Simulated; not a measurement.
Consider PtSe2 in the CdI2 type structure (space group P-3m1, No. 164; layered; relaxed with 0.1 eV smearing).

```yaml
crystal:
  lattice:
    - [3.73853, 0.00000, 0.00000]
    - [-1.86927, 3.23766, 0.00000]
    - [0.00000, 0.00000, 4.63504]
  atoms:
    - { symbol: Pt, position: [0.00000, 0.00000, 0.00000] }
    - { symbol: Se, position: [0.33333, 0.66667, 0.27201] }
    - { symbol: Se, position: [0.66667, 0.33333, 0.72799] }
```

The values are results of PBEsol-D3(BJ)/PAW, no SOC, not measurements.

Base values:

```
Quantity   Result
--------  -------
Pressure  0.0 GPa
Band gap     zero
```

The change: every lattice vector is stretched by 2.00 %, atoms relaxed at fixed cell.

Q: Estimate the effect on the energy relative to the base, pressure, largest internal atomic displacement and band gap.

A: The energy grows by 19 meV/atom; the pressure (mean of the normal stresses, compression positive) goes from zero to -5.1 GPa; the largest internal atomic displacement is 0.049 Å; the band gap remains zero.

The cells carry an imposed strain or load. No phonon test of stability was made. All final runs are without spin polarisation.
